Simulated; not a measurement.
The parent structure is CdS in the zinc blende structure (space group F-43m, No. 216; a = 5.927 Å).

The values are results of PBE/PAW, no SOC, earlier PAW set, not measurements.

One change was made to it. Results:

| quantity | base | after |
|---|---|---|
| band gap | 1.04 eV | zero |
| shortest interatomic distance | 2.567 Å | 2.943 Å |
| density | 4.61 g/cm³ | 6.76 g/cm³ |

**Question.** Name the change that was made.
A) S → Pb
B) S → Os
C) Cd → Re

**Answer.** A, S → Pb. For comparison, the shortest interatomic distance in the other runs: Cd → Re gives 2.268 Å; S → Os gives 2.611 Å.

Spin-orbit coupling, missing from the scalar runs, can matter with Pb, Os and Re. Whether these cells are dynamically stable was not tested. As relaxed here, CdPb, ReS and CdOs are hypothetical phases, not in the database extracts checked. All final runs are without spin polarisation. An odd electron count without spin: ReS. ReS and CdOs have a high density of states at the Fermi level and may be magnetic at this level.
